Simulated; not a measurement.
Substrate model: Si(100) 2x1 dimer surface, one row of 4 dimers, 5 layers, bottom layer H-capped and fixed, every top atom capped by H; cell 7.7 x 15.3 Å; two neighbouring H replaced by OH; about 5 Å thick over the host's atoms, 24 atoms held; the lower dihydride is canted and the layers over it are shifted sideways by a few tenths of an Å, alike in all states. Level of theory: PBE-D3(BJ) (plane waves to 420 eV, PAW). Sampling: 2x1x1 k points. The slab states were run without spin polarisation. No Hubbard U. Results hold for this slab, coverage and mesh. No zero-point or entropy terms are included. Each state was relaxed from one prepared geometry.

One NbCl5 a cell is brought to Si(100)-2x1:H with two OH. Relaxed result near the molecule:

```csv
atom,x (Å),y (Å),z (Å)
H(30),8.799,4.461,9.013
H(31),4.604,4.452,9.027
H(60),8.803,12.153,9.026
H(61),4.596,12.166,9.029
O(62),4.164,8.279,9.206
H(63),3.203,8.172,9.524
O(64),9.287,8.203,9.199
H(65),8.513,7.729,9.582
Nb(a0),5.586,8.522,10.818
Cl(a1),4.237,6.973,11.913
Cl(a2),7.243,8.695,12.385
Cl(a3),6.624,9.949,9.246
Cl(a4),4.275,10.280,11.571
Cl(a5),6.679,6.664,9.701
```

What is the adsorption energy against the free NbCl5 and the slab before, and how much of it is dispersion?

-1.34 eV (negative: bound); the D3 term gives -0.92 eV of it. Bonds to the surface: O(62)-Nb(a0) 2.16 Å.

Here NbCl5 is the monomer.
